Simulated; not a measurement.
# BAs, alloy series

Consider BAs in the zinc blende structure (space group F-43m, No. 216).

```
CELL_PARAMETERS angstrom
      0.00000     2.39195     2.39195
      2.39195     0.00000     2.39195
      2.39195     2.39195     0.00000
ATOMIC_POSITIONS crystal
  As 0.75000 0.75000 0.75000
  B  0.00000 0.00000 0.00000
```

The other end (x = 1) is BN in the zinc blende structure (space group F-43m, No. 216): 5.88 Å³/atom, gap 5.00 eV.

N replaces a fraction x of As; each row is one arrangement (x, atoms in the cell, starting space group or random), fully relaxed.

Method: r2SCAN, scalar-relativistic without spin-orbit coupling.

Notes on the quantities. electron mass: principal values.

```json
[
 {"case": "base", "electron mass": "0.21, 0.21, 1.1 mₑ (off the special points)", "band gap": "1.38 eV", "mixing energy": "–", "volume per atom": "13.69 Å³"},
 {"case": "x(N) = 0.25, 8 atoms, Cm", "electron mass": "0.31, 0.41, 0.61 mₑ (at Y₂)", "band gap": "?", "mixing energy": "?", "volume per atom": "?"},
 {"case": "x(N) = 0.333, 6 atoms, Imm2", "electron mass": "0.28, 0.35, 0.88 mₑ (off the special points)", "band gap": "0.36 eV", "mixing energy": "+0.449 eV/atom", "volume per atom": "10.82 Å³"},
 {"case": "x(N) = 0.5, 8 atoms, Cm", "electron mass": "0.28, 0.30, 0.80 mₑ (at Y₂)", "band gap": "0.36 eV", "mixing energy": "+0.621 eV/atom", "volume per atom": "9.44 Å³"},
 {"case": "x(N) = 0.667, 6 atoms, I-4m2", "electron mass": "–", "band gap": "1.19 eV", "mixing energy": "+0.667 eV/atom", "volume per atom": "8.17 Å³"}
]
```

Some entries are withheld; estimate them.


- x(N) = 0.25, 8 atoms, Cm, band gap: 0.17 eV
- x(N) = 0.25, 8 atoms, Cm, mixing energy: +0.422 eV/atom
- x(N) = 0.25, 8 atoms, Cm, volume per atom: 11.60 Å³

Each cell is one ordered arrangement of few atoms, which overstates ordering effects compared with a random alloy. Masses are band curvatures over ±0.01 Å⁻¹ around the edge. Stability against distortions was not tested. The zero or small gap of B4As3N can change with the level of theory. Labels are those of the standard path for the cell's own space group.
